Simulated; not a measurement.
Start of a relaxation of epsilon TaN (0 0 1) on 3C silicon carbide (1 1 1) (film strained to the substrate, started from cuts of the bulks and a machine-learned relaxation), prepared with a machine-learned potential:

```yaml
crystal:
  lattice:
    - [5.36438, 0.00000, -0.05226]
    - [-2.68219, 4.64569, -0.01910]
    - [-0.70818, 2.06502, 25.47703]
  atoms:
    - { symbol: C, position: [0.91862, 0.00820, 0.06102] }
    - { symbol: C, position: [0.58419, 0.33967, 0.05855] }
    - { symbol: C, position: [0.25290, 0.67825, 0.05878] }
    - { symbol: C, position: [0.92821, 0.30630, 0.15862] }
    - { symbol: C, position: [0.59406, 0.63713, 0.15859] }
    - { symbol: C, position: [0.26287, 0.97210, 0.15856] }
    - { symbol: C, position: [0.93674, 0.60240, 0.25800] }
    - { symbol: C, position: [0.60337, 0.93496, 0.25799] }
    - { symbol: C, position: [0.26974, 0.26833, 0.25799] }
    - { symbol: C, position: [0.94185, 0.90002, 0.35719] }
    - { symbol: C, position: [0.61026, 0.23141, 0.35711] }
    - { symbol: C, position: [0.27334, 0.56301, 0.35717] }
    - { symbol: C, position: [0.94188, 0.19329, 0.45991] }
    - { symbol: C, position: [0.60823, 0.52739, 0.45485] }
    - { symbol: C, position: [0.27466, 0.86144, 0.45490] }
    - { symbol: C, position: [0.93998, 0.50208, 0.55956] }
    - { symbol: C, position: [0.59588, 0.81327, 0.55857] }
    - { symbol: C, position: [0.27939, 0.15740, 0.55916] }
    - { symbol: Si, position: [0.91530, 0.68816, 0.03616] }
    - { symbol: Si, position: [0.59172, 0.01769, 0.03390] }
    - { symbol: Si, position: [0.24504, 0.34801, 0.03623] }
    - { symbol: Si, position: [0.92753, 0.98082, 0.13547] }
    - { symbol: Si, position: [0.59438, 0.31418, 0.13443] }
    - { symbol: Si, position: [0.26124, 0.64803, 0.13469] }
    - { symbol: Si, position: [0.93607, 0.27823, 0.23362] }
    - { symbol: Si, position: [0.60256, 0.61076, 0.23356] }
    - { symbol: Si, position: [0.27004, 0.94475, 0.23353] }
    - { symbol: Si, position: [0.94178, 0.57534, 0.33250] }
    - { symbol: Si, position: [0.60753, 0.90651, 0.33249] }
    - { symbol: Si, position: [0.27606, 0.24095, 0.33248] }
    - { symbol: Si, position: [0.94182, 0.87535, 0.43157] }
    - { symbol: Si, position: [0.61354, 0.20333, 0.43145] }
    - { symbol: Si, position: [0.27055, 0.53211, 0.43154] }
    - { symbol: Si, position: [0.93771, 0.16726, 0.53554] }
    - { symbol: Si, position: [0.61253, 0.50321, 0.52772] }
    - { symbol: Si, position: [0.27633, 0.83278, 0.52781] }
    - { symbol: Ta, position: [0.84490, 0.14216, 0.68370] }
    - { symbol: Ta, position: [0.53199, 0.47699, 0.62509] }
    - { symbol: Ta, position: [0.19593, 0.80798, 0.62517] }
    - { symbol: N, position: [0.85535, 0.53331, 0.68047] }
    - { symbol: N, position: [0.22991, 0.12894, 0.67891] }
    - { symbol: N, position: [0.46098, 0.73450, 0.67900] }
    - { symbol: Ta, position: [0.85910, 0.09872, 0.79409] }
    - { symbol: Ta, position: [0.52062, 0.44469, 0.73746] }
    - { symbol: Ta, position: [0.19270, 0.78413, 0.73751] }
    - { symbol: N, position: [0.86894, 0.49881, 0.79338] }
    - { symbol: N, position: [0.26506, 0.09740, 0.79417] }
    - { symbol: N, position: [0.47145, 0.69827, 0.79313] }
    - { symbol: Ta, position: [0.87108, 0.05444, 0.91449] }
    - { symbol: Ta, position: [0.54409, 0.41188, 0.84897] }
    - { symbol: Ta, position: [0.21248, 0.74941, 0.84889] }
    - { symbol: N, position: [0.89246, 0.46066, 0.90569] }
    - { symbol: N, position: [0.27748, 0.06125, 0.90654] }
    - { symbol: N, position: [0.49122, 0.66210, 0.90500] }
    - { symbol: Ta, position: [0.56674, 0.37530, 0.95992] }
    - { symbol: Ta, position: [0.23529, 0.71143, 0.95993] }
```

Computed with PBE (plane waves to 420 eV, PAW). Scalar-relativistic, without spin–orbit coupling; the runs are not spin-polarised. Its k-point mesh 6×6×1, Fermi–Dirac width 0.05 eV.

Held fixed: cell quantities a, b, gamma; free forces relaxed under 0.04 eV/Å.

Question: What does it relax into, and how much energy is released?

Answer: The energy falls by 1.644 eV, and the end has space group Cm.

```yaml
crystal:
  lattice:
    - [5.36444, 0.00008, -0.04558]
    - [-2.68244, 4.64536, -0.04642]
    - [-0.67478, 1.93507, 25.64728]
  atoms:
    - { symbol: C, position: [0.91118, 0.00133, 0.06386] }
    - { symbol: C, position: [0.57789, 0.33566, 0.06087] }
    - { symbol: C, position: [0.24450, 0.66894, 0.06087] }
    - { symbol: C, position: [0.91128, 0.30385, 0.16006] }
    - { symbol: C, position: [0.57665, 0.63462, 0.15999] }
    - { symbol: C, position: [0.24589, 0.96924, 0.15998] }
    - { symbol: C, position: [0.91120, 0.60383, 0.25861] }
    - { symbol: C, position: [0.57794, 0.93606, 0.25861] }
    - { symbol: C, position: [0.24445, 0.26931, 0.25861] }
    - { symbol: C, position: [0.91116, 0.90498, 0.35720] }
    - { symbol: C, position: [0.57925, 0.23692, 0.35712] }
    - { symbol: C, position: [0.24308, 0.56883, 0.35712] }
    - { symbol: C, position: [0.91116, 0.20289, 0.45927] }
    - { symbol: C, position: [0.57777, 0.53801, 0.45371] }
    - { symbol: C, position: [0.24452, 0.87138, 0.45371] }
    - { symbol: C, position: [0.91109, 0.52073, 0.55755] }
    - { symbol: C, position: [0.56050, 0.81949, 0.55755] }
    - { symbol: C, position: [0.26171, 0.17009, 0.55755] }
    - { symbol: Si, position: [0.91119, 0.68727, 0.03695] }
    - { symbol: Si, position: [0.58810, 0.01027, 0.03697] }
    - { symbol: Si, position: [0.23425, 0.33332, 0.03696] }
    - { symbol: Si, position: [0.91127, 0.97703, 0.13670] }
    - { symbol: Si, position: [0.57799, 0.31075, 0.13543] }
    - { symbol: Si, position: [0.24461, 0.64408, 0.13543] }
    - { symbol: Si, position: [0.91121, 0.27865, 0.23436] }
    - { symbol: Si, position: [0.57705, 0.61035, 0.23424] }
    - { symbol: Si, position: [0.24537, 0.94452, 0.23424] }
    - { symbol: Si, position: [0.91117, 0.57897, 0.33278] }
    - { symbol: Si, position: [0.57762, 0.91129, 0.33278] }
    - { symbol: Si, position: [0.24472, 0.24484, 0.33278] }
    - { symbol: Si, position: [0.91116, 0.88418, 0.43134] }
    - { symbol: Si, position: [0.58319, 0.21219, 0.43131] }
    - { symbol: Si, position: [0.23914, 0.54016, 0.43131] }
    - { symbol: Si, position: [0.91111, 0.17625, 0.53915] }
    - { symbol: Si, position: [0.57775, 0.51394, 0.52600] }
    - { symbol: Si, position: [0.24445, 0.84728, 0.52599] }
    - { symbol: Ta, position: [0.91118, 0.12886, 0.68149] }
    - { symbol: Ta, position: [0.57785, 0.48103, 0.62503] }
    - { symbol: Ta, position: [0.24450, 0.81435, 0.62503] }
    - { symbol: N, position: [0.91117, 0.51362, 0.68039] }
    - { symbol: N, position: [0.29558, 0.12925, 0.68038] }
    - { symbol: N, position: [0.52677, 0.74486, 0.68038] }
    - { symbol: Ta, position: [0.91115, 0.09157, 0.79329] }
    - { symbol: Ta, position: [0.57781, 0.44405, 0.73584] }
    - { symbol: Ta, position: [0.24452, 0.77743, 0.73584] }
    - { symbol: N, position: [0.91115, 0.48117, 0.79277] }
    - { symbol: N, position: [0.30056, 0.09175, 0.79278] }
    - { symbol: N, position: [0.52175, 0.70235, 0.79278] }
    - { symbol: Ta, position: [0.91110, 0.05406, 0.90588] }
    - { symbol: Ta, position: [0.57777, 0.40635, 0.84887] }
    - { symbol: Ta, position: [0.24447, 0.73971, 0.84887] }
    - { symbol: N, position: [0.91107, 0.43966, 0.90468] }
    - { symbol: N, position: [0.29639, 0.05443, 0.90469] }
    - { symbol: N, position: [0.52586, 0.66922, 0.90468] }
    - { symbol: Ta, position: [0.57781, 0.36880, 0.96105] }
    - { symbol: Ta, position: [0.24465, 0.70246, 0.96105] }
```
